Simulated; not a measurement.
The reference is TiN in the rock salt structure (space group Fm-3m, No. 225; relaxed with 0.1 eV smearing).

```
CELL_PARAMETERS angstrom
      0.00000     2.12370     2.12370
      2.12370     0.00000     2.12370
      2.12370     2.12370     0.00000
ATOMIC_POSITIONS crystal
  N  0.00000 0.00000 0.00000
  Ti 0.50000 0.50000 0.50000
```

Cartesian axes are those of the cell as printed.

All numbers come from plane-wave PAW DFT at the PBE level (unnamed code 420 eV), no spin-orbit coupling, earlier PAW set.

Strains are applied to the cell and any free atomic positions relax; under biaxial strain the out-of-plane vector relaxes too; under stress the whole cell relaxes.

One change was made to it. Results:

```tsv
quantity	base	after
energy relative to the base (free energy F)	0 meV/atom	+2.9 meV/atom
shortest interatomic distance	2.124 Å	2.106 Å
```

Task: Which of these changes matches the shifts?
A) biaxial strain −0.85 %, plane normal [001], relaxed out of plane
B) isotropic strain −5.31 %
C) uniaxial stress, 2 GPa tension along z
D) isotropic strain −4.26 %

Result: A, biaxial strain −0.85 %, plane normal [001], relaxed out of plane. For comparison, the energy relative to the base in the other runs: isotropic strain −4.26 % gives +155 meV/atom; uniaxial stress, 2 GPa tension along z gives +0.2 meV/atom; isotropic strain −5.31 % gives +0.250 eV/atom.

Stability under load was not tested beyond the relaxation. All final runs are without spin polarisation. An odd electron count without spin: TiN.
